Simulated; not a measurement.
BeTe/ZnSe zinc blende (001) superlattice Be7Zn5Se6Te6 on ZnSe, with like interfaces, space group P-4m2.

```xyz
24
Lattice="4.0540 0.0000 0.0000 0.0000 4.0540 0.0000 0.0000 0.0000 33.5154" Properties=species:S:1:pos:R:3 pbc="T T T"
Be     0.0000     0.0000    -0.1240
Te     2.0270     0.0000     1.2797
Be     2.0270     2.0270     2.6788
Te     0.0000     2.0270     4.0828
Be     0.0000     0.0000     5.4847
Te     2.0270     0.0000     6.8859
Be     2.0270     2.0270     8.2867
Te     0.0000     2.0270     9.6874
Be     0.0000     0.0000    11.0887
Te     2.0270     0.0000    12.4905
Be     2.0270     2.0270    13.8946
Te     0.0000     2.0270    15.2936
Be     0.0000     0.0000    16.6974
Se     2.0270     0.0000    17.8648
Zn     2.0270     2.0270    19.3143
Se     0.0000     2.0270    20.7460
Zn     0.0000     0.0000    22.1791
Se     2.0270     0.0000    23.6115
Zn     2.0270     2.0270    25.0444
Se     0.0000     2.0270    26.4772
Zn     0.0000     0.0000    27.9096
Se     2.0270     0.0000    29.3427
Zn     2.0270     2.0270    30.7745
Se     0.0000     2.0270    32.2239
```

Calculation: PBE (plane waves to 420 eV, PAW). Spin–orbit coupling is left out; with elements this heavy it can move edges by tenths of an eV. Its k-point mesh 6×6×1, Fermi–Dirac width 0.01 eV.

### Question
List the levels next to the gap at Γ of this cell's own (folded) zone, from the top of the valence band (the table ends after a fixed count of bands, which can cut a degenerate set).

### Answer
```json
[
 {"band": "v4", "E − E_v (eV)": "-0.338"},
 {"band": "v3", "E − E_v (eV)": "-0.034"},
 {"band": "v2", "E − E_v (eV)": "0.000"},
 {"band": "v1", "E − E_v (eV)": "0.000"},
 {"band": "c1", "E − E_v (eV)": "1.440"},
 {"band": "c2", "E − E_v (eV)": "2.112"},
 {"band": "c3", "E − E_v (eV)": "2.171"},
 {"band": "c4", "E − E_v (eV)": "2.313"}
]
```
